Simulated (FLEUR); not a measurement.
FLEUR run on BaTe (Fm-3m, 2 atoms in the cell): self-consistent single point.

Method of the run: PBE, all-electron FLAPW (FLEUR), scalar-relativistic valence with spin-orbit coupling in second variation (FLEUR).

```
CELL_PARAMETERS angstrom
      0.00000     3.46658     3.46658
      3.46658     0.00000     3.46658
      3.46658     3.46658     0.00000
ATOMIC_POSITIONS crystal
  Ba 0.00000 0.00000 0.00000
  Te 0.50000 0.50000 0.50000
```

Reference input (self-consistent single point, DFT, PBE, all-electron FLAPW (FLEUR), scalar-relativistic valence): Kmax = 3.8 1/bohr; GmaxXC = 13.3 1/bohr; xcFunctional = pbe; jspins = 1; l_soc = F; mode = hist; fermiSmearingEnergy = 0.00183747 Htr; mesh (inpgen div1-3) = 6 6 6; inpgen gamma flag = true; Gmax = 13.3 1/bohr; numbands = 0; maxIterBroyd = 15. This run's input differs from it in these lines:

```diff
@@ -15,2 +15,3 @@
 &kpt div1=6 div2=6 div3=6 gamma=t /
+&soc 0.0 0.0 /
 &end /
@@ -28,5 +29,5 @@
       <magnetism jspins="1"/>
-      <soc l_soc="F" theta="0.0" phi="0.0" spav="F"/>
+      <soc l_soc="T" theta="0.0" phi="0.0" spav="F"/>
       <expertModes spex="0" secvar="F"/>
-      <geometryOptimization l_f="T" forcealpha="1.0" forcemix="BFGS" epsdisp="0.00001" epsforce="0.00001"/>
+      <geometryOptimization l_f="F" forcealpha="1.0" forcemix="BFGS" epsdisp="0.00001" epsforce="0.00001"/>
       <ldaU l_linMix="F" mixParam="0.05" spinf="1.0"/>
```

Log, with long lists cut:

```
 Iteration:     1   Distance:       3.52178997 me/bohr^3
 Iteration:     2   Distance:       3.28039289 me/bohr^3
 Iteration:     3   Distance:       1.52863314 me/bohr^3
 Iteration:     4   Distance:       0.52607684 me/bohr^3
 Iteration:     5   Distance:       0.47229430 me/bohr^3
   [... 14 lines left out ...]
 Iteration:    20   Distance:       0.00003608 me/bohr^3
 Iteration:    21   Distance:       0.00001100 me/bohr^3
 Iteration:    22   Distance:       0.00001015 me/bohr^3
 Iteration:    23   Distance:       0.00000964 me/bohr^3
 Run finished successfully
 Stop message:
   all done

[file out, last iteration]
             iter=     23
[...]
          total density-effective poten   -2.5012813345E+04
          total charge density-energy d   -3.7462436155E+02
 Updated energy parameters for spin:           1
[...]
 fermi energy and band-weighting factors:
   [... 8 lines left out ...]

[...]
FERMIE:
          first approx. to ef    (T=0)  :   0.210115 htr   (energy of the highest occ. eigenvalue)
          number of occ. states  (T=0)  :        936
          first approx. to seigv (T=0)  : -26.311546 htr
          sum of weights of occ. states :  26.000000
          sum of semicore charge        :   0.000000 e
FERHIS:  Fermi-Energy by histogram:
          bandgap                     :   0.046621 htr
   [... lines left out ...]
          charge neutrality (T=0)     :   0.000000    (zero if the highest occ. eigenvalue is "entirely" occupied)
 Direct bandgap for spin            1 :    5.9201107167849709E-002  Htr
 ---->    free energy=                    -14936.4251654286 htr
   [... lines left out ...]
 TOTAL FORCE FOR ATOM TYPE=  2  X=  6.551   Y=  6.551   Z=  6.551
                       FX_TOT= 0.000000 FY_TOT= 0.000000 FZ_TOT= 0.000000
No new postions, force convergence required= 0.00001; max force distance= 0.00000
---->    distance of charge densities for spin  1                 it=   23:     0.000010 me/bohr**3
GENERALIZED ANDERSON MIXING: alpha=   0.05000 History-length=8
     ******* it= 23  is completed********
```

The run converged in 23 iterations. Against the reference run the gap on the mesh goes from 1.540 to 1.269 eV.

The starting cell comes from a database of computed structures (which also holds hypothetical and non-ambient phases and stackings), without a prior relaxation at this level. Its lattice was rescaled by a random factor within 2.5 % of one. Values depend on the basis (sphere radii, cutoffs, local orbitals), which need not be converged.

Cost on one core of a shared machine: roughly 2 min.
